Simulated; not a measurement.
Cost and result by functional for the surface energy of the (100) surface of monoclinic ZrO2 in its 1x1 cell (cut with top plane 2 O, bottom plane 2 O), outermost plane spacing 1.08 Å in the ideal cut, in the program (plane waves, PAW). Single points on the PBE structure, on one kind of machine; costs are rough ratios of the slab run's core time (references not counted) to the cheapest single point. r2SCAN's cost holds its higher cutoff (500 against 420 eV). Differences are taken against HSE06 for comparison alone: no measured value is at hand, so the table doesn't rank accuracy. HSE06 ran on a coarser k-mesh, which lowers its cost and carries part of its shift.

Model: 36-atom slab, O24Zr12, 14.7 Å thick at the start, 5x5x1 mesh, Fermi-Dirac 0.025 eV, dipole correction, all atoms relaxed; held to the start's symmetry, so lower structures may exist; no spin, no spin-orbit, no U. These notes are the PBE run's.

```tsv
functional	relative cost	surface energy (J/m²)	less HSE06 (J/m²)
RPBE	1	1.20	-0.40
PBEsol	1	1.57	-0.03
LDA	1	1.78	0.18
r2SCAN	2	1.70	0.10
HSE06	20	1.60	0.00
PBE (the relaxed run's value)	–	1.41	-0.19
```

The values span 0.58 J/m², while the single points' costs differ by a factor of roughly 20. Differences are of unrounded values.

The program is a quantum-chemistry and plane-wave code.
